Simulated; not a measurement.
**AlN (I-4m2): band-edge transport data**

Given:

```xyz
2
Lattice="0.0000 2.3369 1.8307 2.3369 0.0000 1.8307 2.3369 2.3369 0.0000" Properties=species:S:1:pos:R:3 pbc="T T T"
Al     0.0000     0.0000     0.0000
N      1.1684     1.1684     0.9154
```

Calculation: PBE with spin-orbit coupling, rigid bands (plane waves, PAW). Condition of this run: uniaxial stress along [001] of 13.5 GPa (compression positive) (the target of the relaxation). Geometry: cell and atoms relaxed with PBEsol, then loaded as said.

| Quantity | Result |
|---|---|
| band gap | 2.74 eV |
| electron conductivity mass (300 K, dilute) | 0.49 (x), 0.49 (y), 0.31 (z) mₑ |
| hole conductivity mass (300 K, dilute) | 1.64 (x), 1.64 (y), 0.40 (z) mₑ |
| effective density of states N_c (300 K) | 7.1e18 cm⁻³ |
| effective density of states N_v (300 K) | 2.3e19 cm⁻³ |
| density-of-states mass, electrons | 0.43 mₑ |
| density-of-states mass, holes | 0.95 mₑ |
| Seebeck coefficient, n-type 1e19 cm⁻³, 300 K | -193 μV/K |
| best n-type power factor at 300 K for τ = 10 fs (best axis; densities from 1e16 to 1e21 cm⁻³ tried, whether or not they can be reached) | 3.7 μW/(cm·K²) at 3e19 cm⁻³ |
| Seebeck coefficient, p-type 1e19 cm⁻³, 300 K | 295 μV/K |

Rigid bands; masses and Seebeck coefficients take one relaxation time τ for all states and one kind of carrier; polarons and phonon drag are left out. Geometry: cell and atoms relaxed with PBEsol.
